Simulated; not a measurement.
Consider this model of amorphous germanium oxide (Ge₁₈O₃₆).

```
CELL_PARAMETERS angstrom
      9.14949     0.00000     0.00000
      0.00000     9.14949     0.00000
      0.00000     0.00000     9.14949
ATOMIC_POSITIONS crystal
  Ge 0.17933 0.26648 0.87385
  Ge 0.00861 0.64225 0.06042
  Ge 0.84130 0.25721 0.89964
  Ge 0.30714 0.71720 0.59569
  Ge 0.01897 0.13813 0.33407
  Ge 0.84362 0.63923 0.35663
  Ge 0.66021 0.71289 0.06577
  Ge 0.33807 0.68271 0.07347
  Ge 0.53765 0.51258 0.44348
  Ge 0.80612 0.43496 0.58905
  Ge 0.18724 0.23976 0.52828
  Ge 0.48423 0.17987 0.34546
  Ge 0.00656 0.68407 0.73430
  Ge 0.50132 0.87549 0.83328
  Ge 0.15013 0.82461 0.31357
  Ge 0.01013 0.96530 0.89700
  Ge 0.50483 0.20065 0.98647
  Ge 0.73919 0.96524 0.30303
  O  0.45841 0.82366 0.65122
  O  0.13341 0.00538 0.25016
  O  0.65899 0.76728 0.87873
  O  0.35055 0.82472 0.94258
  O  0.16919 0.07199 0.86939
  O  0.18889 0.56480 0.03973
  O  0.86397 0.84040 0.38280
  O  0.32118 0.77160 0.24314
  O  0.84894 0.06673 0.92530
  O  0.18409 0.34021 0.69228
  O  0.46024 0.12474 0.15968
  O  0.61577 0.45287 0.61328
  O  0.84175 0.43810 0.39617
  O  0.67061 0.30905 0.97693
  O  0.52742 0.36612 0.31876
  O  0.02992 0.83709 0.04206
  O  0.19555 0.64372 0.73562
  O  0.52641 0.06641 0.84636
  O  0.65408 0.88776 0.14804
  O  0.35315 0.31531 0.94275
  O  0.01557 0.31828 0.97283
  O  0.81692 0.61688 0.14084
  O  0.35813 0.56546 0.48753
  O  0.97180 0.87144 0.73402
  O  0.92974 0.59178 0.88609
  O  0.04072 0.65662 0.27487
  O  0.61070 0.05067 0.41824
  O  0.36221 0.16478 0.49572
  O  0.50958 0.59302 0.08651
  O  0.89768 0.61325 0.58999
  O  0.84703 0.12243 0.25052
  O  0.86166 0.29794 0.70879
  O  0.03812 0.11063 0.52846
  O  0.64376 0.65949 0.37639
  O  0.12800 0.30341 0.34748
  O  0.17519 0.82412 0.50390
```

Methods: PBE, scalar-relativistic without spin-orbit coupling; PBE0, scalar-relativistic without spin-orbit coupling. Neutral PBE cell, which sets geometry, pressure and energy: sampling: a 2×2×2 Γ-centred mesh; Fermi-Dirac width 0.02 eV; no spin polarisation. Exact exchange is cut at the faces of this 9 Å cell, which leaves hybrid gaps a finite-size error.

Preparation: random packing, a CHGNet melt and quench, and a DFT relaxation. O atoms were pushed apart under 1.9 Å during the dynamics, to hinder bonds among them. The hot cell started wider than the set density and was brought back towards it in steps. It is the lowest in DFT energy of 2 quenches. It is a model cell: composition and starting density were chosen by hand, and all elements were melted together. No dispersion term was used. Its density started from a set value of 4.08 and ended at 4.08 g/cm³. Cooling (nominally 84 K/ps over its main leg) ran many orders faster than in experiment, which tends to leave more defects and strain. One small periodic cell is one sample of the glass; other quenches scatter about these values. The volume was held where the preparation left it.

**Question.** Give the pressure, the energy against reference phases and the spacing of the highest filled and lowest empty levels.

**Answer.** 
| Item | Value |
|---|---|
| Pressure on a 2×2×2 Γ-centred mesh | 1.74 GPa |
| Largest force and stress component on that mesh (the relaxation ran on the zone centre alone) | 0.06 eV/Å and 2.0 GPa |
| Energy relative to quartz-type GeO2 (lowest mix at this level among the phases computed, not always the ambient ones) | 121 meV/atom |
| Level gap on a 2×2×2 Γ-centred mesh (PBE) | 2.33 eV |
| Level gap at the zone centre (PBE) | 2.33 eV |
| Level gap at the zone centre (PBE0) | 4.89 eV |
| Distance between the nearest levels spread over more than a fifth of the atoms or a third of the atoms of their main element (six at least) (PBE, zone centre) | 2.65 eV |

**Question.** At PBE and the zone centre, how localised are the states just below and above the Fermi level (participation number: the atoms over which a state spreads)?

**Answer.** The highest filled state is spread over 3.2 atoms' worth, largest on O51, with weights by element (charge in smoothed Voronoi cells) O 0.97, Ge 0.03. The lowest empty state is spread over 46.5 atoms' worth, largest on Ge3, with weights by element (charge in smoothed Voronoi cells) O 0.62, Ge 0.38.

At PBE the levels at the filled edge of the gap are localised (band-tail or defect states), and the nearest spread-out levels lie 2.7 eV apart at the zone centre.

Bonds are counted up to Ge-Ge 2.81 Å, Ge-O 2.32 Å, O-O 1.58 Å. Two cations that share two anions don't count as bonded, nor two that share one unless they lie closer than Ge-Ge 2.57 Å.
